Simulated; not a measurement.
Start of a relaxation of (Ge)7/(MgS)7 zinc blende (110) superlattice on Ge (MgS held in this type, which need not be the stable form) (the substrate's cell is 0.3 % off cubic on its mesh, so the two in-plane strains differ):

```xyz
28
Lattice="4.0776 0.0000 0.0000 0.0000 5.7506 0.0000 0.0000 0.0000 28.2908" Properties=species:S:1:pos:R:3 pbc="T T T"
Ge     0.0000     0.0000     0.0000
Ge     2.0388     1.4377     0.0000
Ge     2.0388     2.8753     2.0388
Ge     0.0000     4.3130     2.0388
Ge     0.0000     0.0000     4.0777
Ge     2.0388     1.4377     4.0777
Ge     2.0388     2.8753     6.1165
Ge     0.0000     4.3130     6.1165
Ge     0.0000     0.0000     8.1553
Ge     2.0388     1.4377     8.1553
Ge     2.0388     2.8753    10.1941
Ge     0.0000     4.3130    10.1941
Ge     0.0000     0.0000    12.2329
Ge     2.0388     1.4377    12.2329
Mg     2.0388     2.8753    14.2537
S      0.0000     4.3130    14.2537
Mg     0.0000     0.0000    16.2564
S      2.0388     1.4377    16.2564
Mg     2.0388     2.8753    18.2592
S      0.0000     4.3130    18.2592
Mg     0.0000     0.0000    20.2619
S      2.0388     1.4377    20.2619
Mg     2.0388     2.8753    22.2646
S      0.0000     4.3130    22.2646
Mg     0.0000     0.0000    24.2673
S      2.0388     1.4377    24.2673
Mg     2.0388     2.8753    26.2700
S      0.0000     4.3130    26.2700
```

All values below come from PBE (plane waves to 420 eV, PAW). No spin–orbit coupling. Its k-point mesh 8×6×1, Fermi–Dirac width 0.01 eV.

Held fixed: cell quantities a, b, angles; free forces relaxed under 0.02 eV/Å.

Problem. What does it relax into, and how much energy is released?

Solution. The energy falls by 0.492 eV, and the end has space group Pmm2, which the start had and the run cannot lower.

```xyz
28
Lattice="4.0776 0.0000 0.0000 0.0000 5.7506 0.0000 0.0000 0.0000 28.3709" Properties=species:S:1:pos:R:3 pbc="T T T"
Ge     0.0000    -0.0936     0.1388
Ge     2.0388     1.3229    -0.0738
Ge     2.0388     2.5845     2.0622
Ge     0.0000     4.0232     2.0496
Ge     0.0000    -0.2581     4.0858
Ge     2.0388     1.1777     4.1056
Ge     2.0388     2.6122     6.1338
Ge     0.0000     4.0489     6.1338
Ge     0.0000    -0.2581     8.1818
Ge     2.0388     1.1777     8.1620
Ge     2.0388     2.5845    10.2054
Ge     0.0000     4.0232    10.2180
Ge     0.0000    -0.0936    12.1288
Ge     2.0388     1.3229    12.3414
Mg     2.0388     3.0518    14.3309
S      0.0000     4.4944    14.2877
Mg     0.0000     0.2602    16.2959
S      2.0388     1.6566    16.3686
Mg     2.0388     3.1334    18.3379
S      0.0000     4.5489    18.3048
Mg     0.0000     0.2505    20.3192
S      2.0388     1.6663    20.3192
Mg     2.0388     3.1334    22.3005
S      0.0000     4.5489    22.3337
Mg     0.0000     0.2602    24.3426
S      2.0388     1.6566    24.2699
Mg     2.0388     3.0518    26.3076
S      0.0000     4.4944    26.3508
```
